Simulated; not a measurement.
By hand: formation energy of TlBr (CsCl type, Pm-3m) from the elements

This concerns the formation energy of TlBr (CsCl type, Pm-3m) from the elements. Reaction: Br (Cmce) + Tl (hcp) → TlBr (CsCl type). Negative: the products are lower in energy. The value is per atom of the solid.

TlBr (CsCl type, Pm-3m), 2 atoms in the cell. Conventional cell: a = b = c = 3.984 Å, α = β = γ = 90.00°.

Method: PAW, neutral cells at 0 K with nuclei at rest, on structures from PBE+D3(BJ). The program runs with its default PAW set. Other levels take these structures. The lattices are those relaxed with PBE+D3(BJ), so at other levels the solids can be strained, which adds to the spread. A dispersion term (D3(BJ), or D4 for r2SCAN) was computed beside these levels and is taken off wherever the name lacks it. Spin-orbit coupling is left out.

Total energies of the cells in eV, at zero smearing width. They compare only within one column; the weights balance every element.

```csv
cell,atoms,weight,PBE,PBEsol
TlBr (CsCl type),2,+4,-14228.99527,-14033.68454
Br (Cmce),4,−1,-11132.61907,-10945.87440
Tl (hcp),2,−2,-22888.28357,-22591.34591
```

PBE: 4 × (-14228.99527) − (-11132.61907) − 2 × (-22888.28357) = -6.795 eV; dividing by 8 atoms gives -0.85 eV/atom.

PBEsol: 4 × (-14033.68454) − (-10945.87440) − 2 × (-22591.34591) = -6.172 eV; dividing by 8 atoms gives -0.77 eV/atom.

What follows from the PBE value: A formula unit of TlBr has 2 atoms, so it forms with -0.8494 × 2 = -1.699 eV, or -163.9 kJ/mol at 96.485 kJ/mol per eV.
